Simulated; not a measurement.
A structure of hcp Ti (0 0 1) on corundum In2O3 (0 0 1) (film strained to the substrate, faces as cut) off equilibrium:

```xyz
46
Lattice="5.5757 0.0000 0.0396 2.7879 4.8287 -0.0189 -0.9675 0.9868 25.4566" Properties=species:S:1:pos:R:3 pbc="T T T"
In     5.4646     3.0177     2.7833
In     2.7033     4.6195     3.1959
In     2.7989     1.3146     0.8250
In     2.6734     1.4143     5.1098
O      0.7417     1.5522     4.1656
O      4.9506     1.2644     1.6264
O      6.3206     4.4896     4.1889
O      1.7207     3.3084     1.6656
O      3.7718     3.0224     4.1755
O      4.2966     4.3206     1.5028
In     2.6582     4.6619     7.5546
In     2.6510     1.4475     8.2693
In     5.4623     3.0345     5.8283
In     5.4296     3.0704    10.0919
O      3.4837     3.2292     9.1546
O      1.8350     2.8729     6.6633
O      0.6932     1.2816     9.1500
O      4.6191     4.8177     6.6656
O      6.5529     4.6711     9.1576
O      4.3267     1.4344     6.6902
In     2.6314     1.4974    12.3399
In     5.3899     3.0991    13.3352
In     2.6297     4.6748    10.6868
In     2.9458     4.5674    14.8076
O      6.3910     5.0226    14.0049
O      4.5474     4.4921    11.6824
O      4.1487     1.6862    16.8681
O      4.6105     1.6342    11.6154
O      2.2714     2.4512    14.3163
O      1.4404     3.1402    11.6578
Ti     5.5949     5.9397    15.4755
Ti     4.4075     3.6835    17.0118
Ti     3.2455     6.2824    17.2816
Ti     1.4244     4.2808    17.4658
Ti     2.8950     1.8631    18.4050
Ti     4.2568     4.6464    19.5371
Ti     0.2443     2.3819    19.8859
Ti     1.4949     4.8528    20.1142
Ti     6.5859     5.4139    22.8214
Ti     5.0651     3.0980    22.6467
Ti     3.6721     5.4150    22.2749
Ti     2.9045     2.5259    20.9582
Ti     4.5912     2.2730    25.2072
Ti     6.0051     4.6716    25.2900
Ti     2.0868     2.7477    23.5433
Ti     3.2852     4.8150    25.0288
```

Computed with PBE (plane waves to 420 eV, PAW). No spin–orbit coupling; the runs are not spin-polarised. Its k-point mesh 6×6×1, Fermi–Dirac width 0.05 eV.

Problem. What forces act on the atoms (eV/Å, in the order given), and what is the pressure?

Solution. 
| atom | Fx | Fy | Fz |
|---|---|---|---|
| In1 | 0.068 | -0.082 | -0.034 |
| In2 | -0.055 | 0.009 | -0.030 |
| In3 | -0.055 | 0.413 | -0.186 |
| In4 | -0.004 | 0.039 | 0.365 |
| O5 | -0.106 | -0.003 | -0.062 |
| O6 | -0.249 | 0.022 | 0.098 |
| O7 | 0.006 | -0.065 | -0.154 |
| O8 | -0.148 | -0.289 | -0.028 |
| O9 | 0.129 | 0.055 | -0.083 |
| O10 | 0.217 | -0.023 | 0.055 |
| In11 | -0.006 | -0.006 | -0.009 |
| In12 | 0.014 | -0.019 | 0.034 |
| In13 | -0.013 | -0.010 | 0.445 |
| In14 | -0.020 | -0.048 | -0.193 |
| O15 | -0.084 | 0.088 | 0.041 |
| O16 | 0.051 | -0.110 | -0.115 |
| O17 | 0.022 | -0.022 | -0.005 |
| O18 | 0.076 | 0.099 | -0.115 |
| O19 | 0.024 | -0.068 | 0.015 |
| O20 | -0.109 | 0.013 | -0.103 |
| In21 | 0.264 | -0.077 | -0.009 |
| In22 | 0.241 | -0.185 | 0.684 |
| In23 | -0.039 | 0.043 | 0.009 |
| In24 | -0.782 | -0.128 | -0.385 |
| O25 | 0.414 | 0.041 | 0.264 |
| O26 | -0.208 | 0.310 | -0.113 |
| O27 | -0.585 | -1.062 | -1.079 |
| O28 | -0.125 | 0.058 | -0.182 |
| O29 | -0.444 | -0.141 | -0.143 |
| O30 | 0.250 | -0.237 | -0.262 |
| Ti31 | 0.811 | 0.893 | -0.638 |
| Ti32 | -0.234 | 1.124 | -0.334 |
| Ti33 | 0.937 | -0.436 | 0.450 |
| Ti34 | -0.120 | -0.727 | 1.051 |
| Ti35 | -0.356 | 0.329 | 0.460 |
| Ti36 | -0.092 | 0.538 | 0.252 |
| Ti37 | 0.011 | -0.416 | 0.001 |
| Ti38 | 0.127 | 0.305 | 0.410 |
| Ti39 | -0.075 | 0.109 | -0.038 |
| Ti40 | -0.388 | 0.088 | -0.293 |
| Ti41 | 0.214 | -0.483 | -0.860 |
| Ti42 | -0.155 | -0.150 | 0.580 |
| Ti43 | -0.428 | 0.191 | 0.003 |
| Ti44 | 0.528 | -0.653 | -0.275 |
| Ti45 | 0.183 | 0.249 | 0.410 |
| Ti46 | 0.287 | 0.423 | 0.099 |

Pressure: 2.18 GPa.
